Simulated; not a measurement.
ZnO (wurtzite type) under epitaxial strain on (0001)

In-plane vectors held, the normal and the atoms relaxed at PBE; strains carry about 0.1 % of mesh error. Materials are held in the type named, stable or not.

Values marked by level come from PBE (plane waves to 420 eV, PAW); r2SCAN (plane waves to 500 eV, PAW); PBE with spin-orbit coupling (plane waves to 420 eV, PAW); HSE06 (plane waves to 420 eV, PAW); HSE06 with spin-orbit coupling (plane waves to 420 eV, PAW). Geometries and values that name no level are of the first. Values not marked SOC have no spin–orbit coupling; PBE gaps are too small against experiment. HSE06 ran on meshes of its own (9×9×4, 6×6×3); its edges and gaps are taken over the mesh and over extra points off it, mostly where PBE has its edges.

| in-plane lattice of | strain a1 (%) | strain a2 (%) | strain along the normal (%) | PBE gap (eV) | HSE06 gap (eV) | HSE06+SOC gap (eV) |
|---|---|---|---|---|---|---|
| GaN -3 % | -4.81 | -4.81 | +4.27 | 0.65 | 2.34 | 2.34 |
| GaN -2 % | -3.83 | -3.83 | +3.42 | 0.67 | 2.37 | 2.37 |
| ZnO -3 % | -3.00 | -3.00 | +2.69 | 0.70 | 2.39 | 2.39 |
| GaN -1 % | -2.85 | -2.85 | +2.56 | 0.70 | 2.40 | 2.39 |
| ZnO -2 % | -2.00 | -2.00 | +1.81 | 0.72 | 2.41 | 2.41 |
| GaN | -1.87 | -1.87 | +1.69 | 0.72 | 2.41 | 2.41 |
| GaN +1 % | -0.89 | -0.89 | +0.81 | 0.73 | 2.42 | 2.42 |
| GaN +2 % | +0.09 | +0.09 | (withheld) | 0.74 | 2.42 | 2.42 |
| ZnO +1 % | +1.00 | +1.00 | -0.94 | 0.75 | 2.42 | 2.42 |
| GaN +3 % | +1.07 | +1.07 | -1.00 | 0.75 | 2.42 | 2.42 |
| ZnO +2 % | +2.00 | +2.00 | -1.89 | 0.75 | 2.42 | 2.41 |

Problem. Complete the blanks.

Solution. 
- GaN +2 %, strain along the normal (%): -0.09
